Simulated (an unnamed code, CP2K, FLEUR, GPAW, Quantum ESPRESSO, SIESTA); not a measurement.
## Cd₂Hg (I4/mmm, 3 atoms in the cell) computed with different codes at matched settings

Self-consistent single point.

```xyz
3
Lattice="-1.9855 1.9855 4.2407 1.9855 -1.9855 4.2407 1.9855 1.9855 -4.2407" Properties=species:S:1:pos:R:3 pbc="T T T"
Cd     0.0000     0.0000     2.8345
Cd     0.0000     0.0000     5.6468
Hg     0.0000     0.0000     0.0000
```

All programs got the same cell, k-point mesh and kind of occupations (in the unnamed code's words: kpoints.mp_grid.grid = 10 10 10; scf.occupations.method = gaussian; scf.occupations.width = 0.272 eV); potentials, basis and cutoffs are each program's usual ones.

```
code                                                                                                                                      model  pressure (GPa)  largest force (eV/Å)  k-points           cutoff
----------------  -----------------------------------------------------------------------------------------------------------------------------  --------------  --------------------  --------  ---------------
CP2K                                                                 PBEsol, GPW, DZVP-MOLOPT-SR-GTH basis, GTH-PBE potentials (GTH_POTENTIALS)            0.65                 0.049       504      grid 500 Ry
FLEUR                                                                           PBEsol, all-electron FLAPW (FLEUR), scalar-relativistic valence               –                 0.049       102  Kmax 4.1 1/bohr
unnamed                                                                                                         PBEsol, PAW files made with PBE           -0.65                 0.049       102          default
GPAW                                                                                      PBEsol, GPAW PAW datasets PBEsol (made by gpaw-setup)           -0.89                 0.047       102           550 eV
SIESTA            GGA PBEsol, numerical atomic orbitals DZP, PseudoDojo PBEsol standard norm-conserving potentials (rewritten from UPF to PSML)           -4.36                 0.052       560      grid 400 Ry
Quantum ESPRESSO                                                                           PBEsol, GBRV 1.5 ultrasoft (PBESOL) pseudopotentials           -0.68                 0.050       102            40 Ry
```

A dash marks a value that a program does not give, or that is left out as unsure.

The spread over the programs that give each value: pressure within 5.01 GPa; largest force within 0.005 eV/Å.

The starting cell comes from a database of computed structures (which also holds hypothetical and non-ambient phases and stackings), without a prior relaxation at this level. Its lattice was rescaled by a random factor within 2.5 % of one. On the unnamed code's run: Spin-orbit coupling is off.

**Question.** Why do the programs differ, and what cannot be compared?

**Answer.** Differences of this kind can come from the potentials, where these differ, and from what each basis and cutoff leave unconverged. The valence holds different numbers of electrons (CP2K 36, FLEUR 54, the unnamed code 60, GPAW 42, SIESTA 60, Quantum ESPRESSO 36). The zero of total energies and Fermi levels follows the potentials and each program's conventions, so they are not compared here. CP2K and SIESTA use small atom-centred bases, whose incompleteness enters pressures, forces and empty levels differently from a plane-wave cutoff. FLEUR treats all electrons, but the usual bases taken here (sphere radii, linearisation, local orbitals, empty states) were not tested for convergence, so the values are no reference for the others. The unnamed code's pressure is given at a fixed set of plane waves, as the other plane-wave codes print theirs; with its correction for the finite basis it is -0.62 GPa. The programs reduce the same mesh by symmetry to different extents, which changes the work and not the result. In the pressure, CP2K (by 1.34) and SIESTA (by 3.67) lie more than 1 GPa from the median of the plane-wave programs.

Left out of this page: ABINIT (failed or unconverged); Elk (not drawn, or without a comparable value).

Keys are those of the unnamed code.
